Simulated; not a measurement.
Start of a relaxation of (ZnSe)15/(ZnTe)3 zinc blende (001) superlattice on ZnTe:

```yaml
crystal:
  lattice:
    - [4.36992, 0.00000, 0.00000]
    - [0.00000, 4.36992, 0.00000]
    - [0.00000, 0.00000, 50.01000]
  atoms:
    - { symbol: Zn, position: [0.00000, 0.00000, 0.00000] }
    - { symbol: Se, position: [0.50000, 0.00000, 0.02715] }
    - { symbol: Zn, position: [0.50000, 0.50000, 0.05431] }
    - { symbol: Se, position: [0.00000, 0.50000, 0.08146] }
    - { symbol: Zn, position: [0.00000, 0.00000, 0.10862] }
    - { symbol: Se, position: [0.50000, 0.00000, 0.13577] }
    - { symbol: Zn, position: [0.50000, 0.50000, 0.16293] }
    - { symbol: Se, position: [0.00000, 0.50000, 0.19008] }
    - { symbol: Zn, position: [0.00000, 0.00000, 0.21724] }
    - { symbol: Se, position: [0.50000, 0.00000, 0.24439] }
    - { symbol: Zn, position: [0.50000, 0.50000, 0.27155] }
    - { symbol: Se, position: [0.00000, 0.50000, 0.29870] }
    - { symbol: Zn, position: [0.00000, 0.00000, 0.32585] }
    - { symbol: Se, position: [0.50000, 0.00000, 0.35301] }
    - { symbol: Zn, position: [0.50000, 0.50000, 0.38016] }
    - { symbol: Se, position: [0.00000, 0.50000, 0.40732] }
    - { symbol: Zn, position: [0.00000, 0.00000, 0.43447] }
    - { symbol: Se, position: [0.50000, 0.00000, 0.46163] }
    - { symbol: Zn, position: [0.50000, 0.50000, 0.48878] }
    - { symbol: Se, position: [0.00000, 0.50000, 0.51594] }
    - { symbol: Zn, position: [0.00000, 0.00000, 0.54309] }
    - { symbol: Se, position: [0.50000, 0.00000, 0.57025] }
    - { symbol: Zn, position: [0.50000, 0.50000, 0.59740] }
    - { symbol: Se, position: [0.00000, 0.50000, 0.62456] }
    - { symbol: Zn, position: [0.00000, 0.00000, 0.65171] }
    - { symbol: Se, position: [0.50000, 0.00000, 0.67886] }
    - { symbol: Zn, position: [0.50000, 0.50000, 0.70602] }
    - { symbol: Se, position: [0.00000, 0.50000, 0.73317] }
    - { symbol: Zn, position: [0.00000, 0.00000, 0.76033] }
    - { symbol: Se, position: [0.50000, 0.00000, 0.78748] }
    - { symbol: Zn, position: [0.50000, 0.50000, 0.81464] }
    - { symbol: Te, position: [0.00000, 0.50000, 0.84553] }
    - { symbol: Zn, position: [0.00000, 0.00000, 0.87642] }
    - { symbol: Te, position: [0.50000, 0.00000, 0.90732] }
    - { symbol: Zn, position: [0.50000, 0.50000, 0.93821] }
    - { symbol: Te, position: [0.00000, 0.50000, 0.96911] }
```

These are PBE (plane waves to 420 eV, PAW) values and carry that method's errors. Spin–orbit coupling is left out. Its k-point mesh 6×6×1, Fermi–Dirac width 0.01 eV.

Held fixed: cell quantities a, b, angles; free forces relaxed under 0.02 eV/Å.

Problem. What does it relax into, and how much energy is released?

Solution. The energy falls by 0.218 eV, and the end has space group P-4m2, which the start had and the run cannot lower.

```yaml
crystal:
  lattice:
    - [4.36992, 0.00000, 0.00000]
    - [0.00000, 4.36992, 0.00000]
    - [0.00000, 0.00000, 48.22731]
  atoms:
    - { symbol: Zn, position: [0.00000, 0.00000, 0.00305] }
    - { symbol: Se, position: [0.50000, 0.00000, 0.03033] }
    - { symbol: Zn, position: [0.50000, 0.50000, 0.05737] }
    - { symbol: Se, position: [0.00000, 0.50000, 0.08426] }
    - { symbol: Zn, position: [0.00000, 0.00000, 0.11120] }
    - { symbol: Se, position: [0.50000, 0.00000, 0.13812] }
    - { symbol: Zn, position: [0.50000, 0.50000, 0.16505] }
    - { symbol: Se, position: [0.00000, 0.50000, 0.19196] }
    - { symbol: Zn, position: [0.00000, 0.00000, 0.21889] }
    - { symbol: Se, position: [0.50000, 0.00000, 0.24580] }
    - { symbol: Zn, position: [0.50000, 0.50000, 0.27272] }
    - { symbol: Se, position: [0.00000, 0.50000, 0.29964] }
    - { symbol: Zn, position: [0.00000, 0.00000, 0.32656] }
    - { symbol: Se, position: [0.50000, 0.00000, 0.35348] }
    - { symbol: Zn, position: [0.50000, 0.50000, 0.38040] }
    - { symbol: Se, position: [0.00000, 0.50000, 0.40732] }
    - { symbol: Zn, position: [0.00000, 0.00000, 0.43424] }
    - { symbol: Se, position: [0.50000, 0.00000, 0.46116] }
    - { symbol: Zn, position: [0.50000, 0.50000, 0.48808] }
    - { symbol: Se, position: [0.00000, 0.50000, 0.51500] }
    - { symbol: Zn, position: [0.00000, 0.00000, 0.54192] }
    - { symbol: Se, position: [0.50000, 0.00000, 0.56884] }
    - { symbol: Zn, position: [0.50000, 0.50000, 0.59575] }
    - { symbol: Se, position: [0.00000, 0.50000, 0.62268] }
    - { symbol: Zn, position: [0.00000, 0.00000, 0.64959] }
    - { symbol: Se, position: [0.50000, 0.00000, 0.67652] }
    - { symbol: Zn, position: [0.50000, 0.50000, 0.70344] }
    - { symbol: Se, position: [0.00000, 0.50000, 0.73038] }
    - { symbol: Zn, position: [0.00000, 0.00000, 0.75726] }
    - { symbol: Se, position: [0.50000, 0.00000, 0.78431] }
    - { symbol: Zn, position: [0.50000, 0.50000, 0.81159] }
    - { symbol: Te, position: [0.00000, 0.50000, 0.84340] }
    - { symbol: Zn, position: [0.00000, 0.00000, 0.87530] }
    - { symbol: Te, position: [0.50000, 0.00000, 0.90732] }
    - { symbol: Zn, position: [0.50000, 0.50000, 0.93934] }
    - { symbol: Te, position: [0.00000, 0.50000, 0.97123] }
```
